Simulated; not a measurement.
Start from BeSe in the zinc blende structure (space group F-43m, No. 216; a = 5.129 Å).

It is then changed as follows: a hydrostatic pressure of 10 GPa.

Levels (PAW): PBEsol (420 eV, no spin-orbit coupling); r2SCAN (500 eV, scalar-relativistic without spin-orbit coupling); HSE06 (420 eV, scalar-relativistic without spin-orbit coupling).

One geometry, relaxed with PBEsol, under each level:

Notes on the quantities. hole mass: degenerate bands, along [100].

| level | band gap | lowest conduction level above the VBM at special points | electron mass | hole mass | pressure |
|---|---|---|---|---|---|
| PBEsol | 2.22 eV | X 2.22 eV; U 3.51 eV; K 3.51 eV; L 4.67 eV | 0.80 mₑ along k, 0.25 mₑ across (at X) | 0.25, 0.40, 0.40 mₑ (at Γ) | 10.01 GPa |
| r2SCAN | 2.84 eV | X 2.84 eV; U 4.12 eV; K 4.12 eV; L 5.36 eV | 0.79 mₑ along k, 0.25 mₑ across (at X) | 0.26, 0.41, 0.41 mₑ (at Γ) | 12.35 GPa |
| HSE06 | ___ | ___ | – | – | – |

**Question.** Give the withheld HSE06 results.

**Answer.** 
- HSE06, band gap: 3.18 eV
- HSE06, lowest conduction level above the VBM at special points: X 3.18 eV; U 4.51 eV; K 4.51 eV; Γ 6.04 eV

Single points use the geometry relaxed with PBEsol. Their cutoffs differ, which shifts pressures a little. HSE06 gaps are upper bounds (no full band path). Load acts through the strain it causes; cell and atoms are relaxed under it. Masses are band curvatures over ±0.01 Å⁻¹ around the edge. Along k means along the line from Γ to the band edge. No phonon test of stability was made. Competing high-pressure phases were not computed.
